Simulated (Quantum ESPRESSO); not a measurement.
Input and output of a self-consistent single point for Al₃Cr (I4/mmm, 4 atoms in the cell) (Quantum ESPRESSO)

Method: PBEsol, GBRV 1.5 ultrasoft (PBESOL) pseudopotentials (plane waves; Quantum ESPRESSO 7.5).

The input file:

```fortran
&control
    calculation = 'scf',
    prefix = 'al3cr',
    outdir = './tmp/',
    pseudo_dir = './',
    tprnfor = .true.,
    tstress = .true.,
/
&system
    ibrav = 0,
    nat = 4,
    ntyp = 2,
    ecutwfc = 50,
    ecutrho = 400,
    occupations = 'smearing',
    smearing = 'cold',
    degauss = 0.0036749,
    nspin = 2,
    starting_magnetization(2) = 0.214,
/
&electrons
    conv_thr = 1.0d-10,
    mixing_beta = 0.3,
/
ATOMIC_SPECIES
Al    26.9815  al_pbesol_v1.uspp.F.UPF
Cr    51.9961  cr_pbesol_v1.5.uspp.F.UPF
ATOMIC_POSITIONS angstrom
Al    0.00000000    1.93493400    2.04832050
Al    1.93493400    0.00000000    2.04832050
Al    0.00000000    0.00000000    4.09664100
Cr    0.00000000    0.00000000    0.00000000
K_POINTS automatic
11 11 11  0 0 0
CELL_PARAMETERS bohr
  -3.65649533     3.65649533     7.74152952
   3.65649533    -3.65649533     7.74152952
   3.65649533     3.65649533    -7.74152952
```

Log, with long lists cut:

```
     Message from routine setup:
     using ibrav=0 with symmetry is DISCOURAGED, use correct ibrav instead
     G-vector sticks info
     --------------------
     sticks:   dense  smooth     PW     G-vecs:    dense   smooth      PW
     Sum        2545    1265    391                55965    19735    3475

     bravais-lattice index     =            0
     lattice parameter (alat)  =       9.3097  a.u.
     unit-cell volume          =     414.0157 (a.u.)^3
     number of atoms/cell      =            4
     number of atomic types    =            2
     number of electrons       =        23.00
     number of Kohn-Sham states=           16
     kinetic-energy cutoff     =      50.0000  Ry
     charge density cutoff     =     400.0000  Ry
     scf convergence threshold =      1.0E-10
     mixing beta               =       0.3000
     number of iterations used =            8  plain     mixing
     Exchange-correlation= SLA  PW   PSX  PSC
                           (   1   4  10   8   0   0   0)

     crystal axes: (cart. coord. in units of alat)
               a(1) = (  -0.392760   0.392760   0.831552 )
               a(2) = (   0.392760  -0.392760   0.831552 )
               a(3) = (   0.392760   0.392760  -0.831552 )

     reciprocal axes: (cart. coord. in units 2 pi/alat)
               b(1) = (  0.000000  1.273041  0.601285 )
               b(2) = (  1.273041  0.000000  0.601285 )
               b(3) = (  1.273041  1.273041  0.000000 )

     ./al_pbesol_v1.uspp.F.UPF
     Pseudo is Ultrasoft + core correction, Zval =  3.0
     Using radial grid of  893 points,  3 beta functions with:
     Q(r) pseudized with  8 coefficients,  rinner =    0.900   0.900   0.900
                                                       0.900   0.900

     ./cr_pbesol_v1.5.uspp.F.UPF
     Pseudo is Ultrasoft + core correction, Zval = 14.0
     Using radial grid of  857 points,  6 beta functions with:
     Q(r) pseudized with  8 coefficients,  rinner =    0.950   0.950   0.950
                                                       0.950   0.950

     atomic species   valence    mass     pseudopotential
     Al                3.00    26.98150     Al( 1.00)
     Cr               14.00    51.99610     Cr( 1.00)

     Starting magnetic structure
     atomic species   magnetization
     Al              0.000
     Cr              0.214

     16 Sym. Ops., with inversion, found

   Cartesian axes

     site n.     atom                  positions (alat units)
         1        Al     tau(   1) = (   0.0000000   0.3927603   0.4157760  )
         2        Al     tau(   2) = (   0.3927603   0.0000000   0.4157760  )
         3        Al     tau(   3) = (   0.0000000   0.0000000   0.8315519  )
         4        Cr     tau(   4) = (   0.0000000   0.0000000   0.0000000  )

     number of k points=   126  Marzari-Vanderbilt smearing, width (Ry)=  0.0037

     Number of k-points >= 100: set verbosity='high' to print them.

     Dense  grid:    55965 G-vectors     FFT dimensions: (  60,  60,  60)

     Smooth grid:    19735 G-vectors     FFT dimensions: (  45,  45,  45)

     Initial potential from superposition of free atoms

     starting charge      21.9929, renormalised to      23.0000

     negative rho (up, down):  3.430E-04 2.204E-04

     Self-consistent Calculation

     iteration #  1     ecut=    50.00 Ry     beta= 0.30
     Davidson diagonalization with overlap
     ethr =  1.00E-02,  avg # of iterations =  4.0

     negative rho (up, down):  3.569E-04 6.757E-04

     total energy              =    -194.58376998 Ry
     estimated scf accuracy    <       2.44213216 Ry

     total magnetization       =     1.23 Bohr mag/cell
     absolute magnetization    =     1.55 Bohr mag/cell

     iteration #  2     ecut=    50.00 Ry     beta= 0.30
     Davidson diagonalization with overlap
     ethr =  1.00E-02,  avg # of iterations =  3.9

     negative rho (up, down):  2.643E-04 3.871E-04

     total energy              =    -194.57198812 Ry
     estimated scf accuracy    <       8.70843788 Ry

     total magnetization       =     0.86 Bohr mag/cell
     absolute magnetization    =     1.21 Bohr mag/cell

     iteration #  3     ecut=    50.00 Ry     beta= 0.30
     Davidson diagonalization with overlap
     ethr =  1.00E-02,  avg # of iterations =  2.0

     negative rho (up, down):  1.379E-04 8.541E-04

     total energy              =    -195.38177811 Ry
     estimated scf accuracy    <       0.05152546 Ry

     total magnetization       =     1.77 Bohr mag/cell
     absolute magnetization    =     2.38 Bohr mag/cell

   [... 13 blocks of this kind left out ...]

     iteration # 17     ecut=    50.00 Ry     beta= 0.30
     Davidson diagonalization with overlap
     ethr =  3.93E-12,  avg # of iterations =  4.2

     negative rho (up, down):  0.000E+00 1.580E-03

     total energy              =    -195.40665156 Ry
     estimated scf accuracy    <          2.3E-10 Ry

     total magnetization       =     1.61 Bohr mag/cell
     absolute magnetization    =     2.28 Bohr mag/cell

     iteration # 18     ecut=    50.00 Ry     beta= 0.30
     Davidson diagonalization with overlap
     ethr =  9.80E-13,  avg # of iterations =  3.6

     negative rho (up, down):  0.000E+00 1.580E-03

     Magnetic moment per site  (integrated on atomic sphere of radius R)
     atom   1 (R=0.229)  charge=  1.5727  magn= -0.0722
     atom   2 (R=0.229)  charge=  1.5727  magn= -0.0722
     atom   3 (R=0.229)  charge=  1.5590  magn= -0.0569
     atom   4 (R=0.229)  charge= 12.6106  magn=  1.8179

     End of self-consistent calculation

     Number of k-points >= 100: set verbosity='high' to print the bands.

     the Fermi energy is     9.7197 ev

!    total energy              =    -195.40665157 Ry
     estimated scf accuracy    <          2.0E-11 Ry
     smearing contrib. (-TS)   =       0.00003998 Ry
     internal energy E=F+TS    =    -195.40669155 Ry

     The total energy is F=E-TS. E is the sum of the following terms:
     one-electron contribution =    -119.49046227 Ry
     hartree contribution      =      68.22435523 Ry
     xc contribution           =     -35.04438417 Ry
     ewald contribution        =    -109.09620035 Ry

     total magnetization       =     1.61 Bohr mag/cell
     absolute magnetization    =     2.28 Bohr mag/cell

     convergence has been achieved in  18 iterations

     negative rho (up, down):  0.000E+00 1.580E-03

     Forces acting on atoms (cartesian axes, Ry/au):

     atom    1 type  1   force =     0.00000000    0.00000000    0.00000000
   [... zero for the other atoms too ...]

     Total force =     0.000000     Total SCF correction =     0.000000

     negative rho (up, down):  0.000E+00 1.580E-03
          total   stress  (Ry/bohr**3)                   (kbar)     P=      -84.40
  -0.00061221   0.00000000   0.00000000          -90.06        0.00        0.00
   0.00000000  -0.00061221   0.00000000            0.00      -90.06        0.00
   0.00000000   0.00000000  -0.00049672            0.00        0.00      -73.07

   JOB DONE.
```

The run converged in 18 iterations.

The starting cell comes from a database of computed structures (which also holds hypothetical and non-ambient phases and stackings), without a prior relaxation at this level. Its lattice was rescaled by a random factor within 2.5 % of one. With one magnetic atom in the cell only a parallel order is possible. With a pressure of about -8 GPa the cell is away from its equilibrium volume at this level.

Cost on one core of a shared machine: roughly 7 min.
